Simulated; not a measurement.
Surface energy of the (210) surface of alpha gallium in its 1x1 cell, outermost plane spacing 0.41 Å in the ideal cut, worked from total energies, which count from the potentials' own zero.

All values below come from PBE (plane waves to 420 eV, PAW).

Slab: 40 atoms, 10.3 Å thick at the start (thin: gaps and levels are the slab's own); k 8x3x1, smearing 0.1 eV, dipole-corrected; all atoms relaxed; start symmetry kept, larger cells not searched; no spin, no spin-orbit, no U.

| quantity | value |
|---|---|
| slab, Ga40 | -151315.6790 eV |
| bulk cell, Ga4, on the slab's in-plane mesh | -15132.0873 eV |
| area of one face | 74.003 Å² |

### Question
What surface energy follows, as the mean over the slab's two faces?

### Answer
the slab holds N = 10 bulk cells, so E(slab) − N·E(bulk) = 5.194 eV. Divided by 2A = 148.01 Å² this is 35.1 meV/Å², and with 1 eV/Å² = 16.02 J/m², γ = 0.56 J/m².
